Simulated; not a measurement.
Worked example: self-consistent single point of a (001) slab of Mg7Mo (cut from a parent of space group no. 187; 16 atoms in the cell).

Computed with PBE, PAW files (plane waves).

```
Mg7Mo
1.0
    6.21773     0.00000     0.00000
   -3.10887     5.38471     0.00000
    0.00000     0.00000    23.40120
Mg Mo
14 2
Direct
  0.50117   0.00234   0.44729
  0.50117   0.49883   0.44729
  0.99766   0.49883   0.44729
  0.31522   0.15761   0.34186
  0.84239   0.68478   0.34186
  0.84239   0.15761   0.34186
  0.33333   0.66667   0.34186
  0.50117   0.00234   0.65814
  0.50117   0.49883   0.65814
  0.99766   0.49883   0.65814
  0.31522   0.15761   0.55271
  0.84239   0.68478   0.55271
  0.84239   0.15761   0.55271
  0.33333   0.66667   0.55271
  0.00000   0.00000   0.44729
  0.00000   0.00000   0.65814
```
Moments meant for the start (each program seeds them in its own way; μB, in the order of the atoms Mg Mg Mg Mg Mg Mg Mg Mg Mg Mg Mg Mg Mg Mg Mo Mo): 0.0 0.0 0.0 0.0 0.0 0.0 0.0 0.0 0.0 0.0 0.0 0.0 0.0 0.0 2.0 2.0.

Reference input (self-consistent single point, DFT, PBE, plane waves, PAW files): kpoints.mp_grid.grid = 4 4 1; hamiltonian.xc = pbe; hamiltonian.pseudopotentials = {kind: paw} (the program's default PAW files); magnetization.spin_polarized = true; scf.occupations.method = gaussian; scf.occupations.width = 0.05 eV; efield.axis = 3; efield.dipole_correction = true. This run's input differs from it in these lines:

```diff
@@ -39,3 +39,3 @@
     method: gaussian
-    width: 0.05
+    width: 0.2
 output:
```

The program printed (abridged):

```
SCF iter   1: F=—  HF=-36841.134831 eV  |F-HF|=—  |Δ(HF+E_count)|=         —  Δρ=1.31e-2 (↑1.31e-2 ↓1.12e-2)  dr2=1.73e1  dr2_m=4.47e-1  M=2.071 μB ∫|m|=3.008 μB  β_m=0.62  ethr=3.10e-3  p=0.000 e·Å  D=1.23e-7 V/Å  ΔV_dip=-0.00 eV  [...]
Mixer restart at iter 1: flushing history
all-band conjugate gradients solve this SCF's bands
efield: sawtooth ramp at fractional position 0.9500 (placed from the atoms, in the widest stretch of the axis that holds none …
   [... lines left out ...]
SCF iter  12: F=—  HF=-36838.496411 eV  |F-HF|=—  |Δ(HF+E_count)|=   2.53e-7  Δρ=1.24e-6 (↑1.24e-6 ↓1.11e-6)  dr2=1.36e-8  dr2_m=8.32e-9  M=2.413 μB ∫|m|=3.660 μB  β_m=0.91  ethr=1.78e-10  p=-0.034 e·Å  D=-7.86e-3 V/Å  ΔV_dip=0.18 eV  [...]
SCF iter  13: F=-36838.496411 eV  HF=-36838.496411 eV  |F-HF|=3.56e-9  |Δ(HF+E_count)|=   3.32e-8  Δρ=3.72e-7 (↑3.05e-7 ↓3.72e-7)  dr2=6.18e-9  dr2_m=3.54e-10  M=2.413 μB ∫|m|=3.659 μB  ethr=8.08e-12  p=-0.034 e·Å  D=-7.86e-3 V/Å  ΔV_dip=0.18 eV  [...]
SCF 1 converged in 13 iterations: F = -36838.496411 eV  dr2 = 6.18e-9
Magnetization: 2.4127 μB (85.2063 up, 82.7937 down)
Absolute magnetization: 3.6719 μB (∫|ρ↑−ρ↓|, with the PAW one-centre terms)
Spin contamination: 0.6624 ħ² per cell (⟨S²⟩ above its minimum at these occupations)
Per-site moments (μB) at R_I (Å): [(-0.009636712352655442, 1.2615466030168718), (-0.009636712352655435, 1.2615466030168716), (-0.009636712352655277, 1.261546603016872), (-0.0055630248495623725, 1.2127208112336536), (-0.005563024849562586, [...]
Free energy (F): -36838.496411 eV
Internal energy: -36838.308749 eV  (E = F + TS)
E sigma→0 (E₀):  -36838.402580 eV
Entropy (-TS):   -0.187661 eV (-11.729 meV/atom)
Fermi energy:    0.903745 eV
Dipole field:    D = -0.007845 V/Å  (p = -0.033967 e·Å, saw-weighted, corrected)
   [... lines left out ...]
Levels:          The Fermi level and band energies are counted from a zero that moves with the ramp; work functions are not
   [... lines left out ...]
  atom  10  Mg    -0.01227220    -0.00708536     0.33098943
  atom  11  Mg    -0.01905574    -0.01100184    -0.07981286
  atom  12  Mg    -0.00000000     0.02200368    -0.07981286
  atom  13  Mg     0.01905574    -0.01100184    -0.07981286
  atom  14  Mg    -0.00000000    -0.00000000    -0.01998772
  atom  15  Mo    -0.00000000    -0.00000000    -0.34074352
  atom  16  Mo    -0.00000000    -0.00000000    -0.59398702
```

The run converged in 13 iterations. 

The starting cell comes from a database of computed structures (which also holds hypothetical and non-ambient phases and stackings), without a prior relaxation at this level. The slab is cut from that crystal, and its faces are unrelaxed. The moments of the two Mo atoms were started parallel; this run does not test an antiparallel order.

These are the values that this program gave, and no reference: magnetic slabs can end in a higher state.

Cost on one core of a shared machine: roughly 40 s.

Keys are those of the program.
